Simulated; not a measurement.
## Response to strain in MgTe

The reference is MgTe in the wurtzite structure (space group P6_3mc, No. 186).

```yaml
crystal:
  lattice:
    - [4.56143, 0.00000, 0.00000]
    - [-2.28071, 3.95031, 0.00000]
    - [0.00000, 0.00000, 7.41192]
  atoms:
    - { symbol: Mg, position: [0.33333, 0.66667, 0.99959] }
    - { symbol: Mg, position: [0.66667, 0.33333, 0.49959] }
    - { symbol: Te, position: [0.33333, 0.66667, 0.37641] }
    - { symbol: Te, position: [0.66667, 0.33333, 0.87641] }
```

Cartesian axes are those of the cell as printed.

Strains are applied to the cell and any free atomic positions relax.

Calculations: DFT with PBEsol, PAW potentials and a 420 eV plane-wave cutoff, spin-orbit coupling left out.

Candidates:
(a) uniaxial strain ε_zz = −1.80 %
(b) uniaxial strain ε_zz = −2.40 %
(c) uniaxial strain ε_zz = −1.20 %
(d) uniaxial strain ε_zz = −0.60 %

Notes on the quantities. energy relative to the base: free energy F.

Task: Order them by energy relative to the base, lowest first.

Result: (d) uniaxial strain ε_zz = −0.60 % (+0.2 meV/atom), (c) uniaxial strain ε_zz = −1.20 % (+0.8 meV/atom), (a) uniaxial strain ε_zz = −1.80 % (+1.9 meV/atom), (b) uniaxial strain ε_zz = −2.40 % (+3.3 meV/atom)

Stability against distortions was not tested.
